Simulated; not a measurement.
Defect: interstitial H in silicon strained by +1.5 % along x and y, z held, charge state -1. Calculation: PBE, PAW (plane waves to 420 eV).

Settings: 64 host sites, the strained lattice (strain from the relaxed PBE one, atoms relaxed), a 2×2×2 k-point mesh shifted by half a step, smearing 0.01 eV, spin-restricted, no image-charge correction. Energies are static. The charge state is imposed; whether it is stable for some Fermi level was not computed. Sites that were not tried may lie lower.

Barriers: single points on a 3×3×3 k-point mesh shifted by half a step at the bands' geometries.

The step: H moves alone to another site (a rearrangement that moves the defect's centre by under 1 Å). Atoms about the jump, Cartesian Å from the middle of the jump, before and after:

| atom | x0 | y0 | z0 | x1 | y1 | z1 |
|---|---|---|---|---|---|---|
| H1 | 0.20 | 0.00 | -0.17 | -0.20 | 0.00 | 0.17 |
| Si2 | 1.18 | -0.98 | -1.16 | 1.38 | -1.19 | -1.36 |
| Si3 | -1.38 | -1.19 | 1.36 | -1.19 | -0.98 | 1.16 |
| Si4 | -1.38 | 1.58 | -1.38 | -1.40 | 1.58 | -1.36 |
| Si5 | 1.39 | 1.58 | 1.36 | 1.38 | 1.58 | 1.38 |
| Si6 | -0.03 | -2.63 | 0.03 | 0.03 | -2.63 | -0.03 |
| Si7 | -0.03 | 0.23 | -2.80 | -0.01 | 0.20 | -2.73 |
| Si8 | 0.00 | 0.20 | 2.73 | 0.02 | 0.23 | 2.80 |
| Si9 | -2.77 | 0.20 | -0.01 | -2.84 | 0.23 | -0.03 |
| Si10 | 2.83 | 0.23 | 0.03 | 2.76 | 0.20 | 0.01 |
| Si11 | 0.00 | 2.97 | -0.01 | -0.01 | 2.97 | 0.01 |

Problem. Predict the transition state.

Solution. 
| atom | x | y | z |
|---|---|---|---|
| H1 | -0.01 | -0.06 | -0.01 |
| Si2 | 1.27 | -1.08 | -1.25 |
| Si3 | -1.27 | -1.08 | 1.25 |
| Si4 | -1.39 | 1.60 | -1.36 |
| Si5 | 1.38 | 1.59 | 1.37 |
| Si6 | -0.01 | -2.64 | 0.00 |
| Si7 | -0.02 | 0.23 | -2.75 |
| Si8 | 0.01 | 0.23 | 2.75 |
| Si9 | -2.79 | 0.23 | -0.02 |
| Si10 | 2.79 | 0.23 | 0.02 |
| Si11 | 0.00 | 2.98 | 0.00 |
It lies 0.063 eV above the start and 0.063 eV above the end. The saddle point's order was not checked, and it lies on a symmetry element of the cell, where a band can be held.
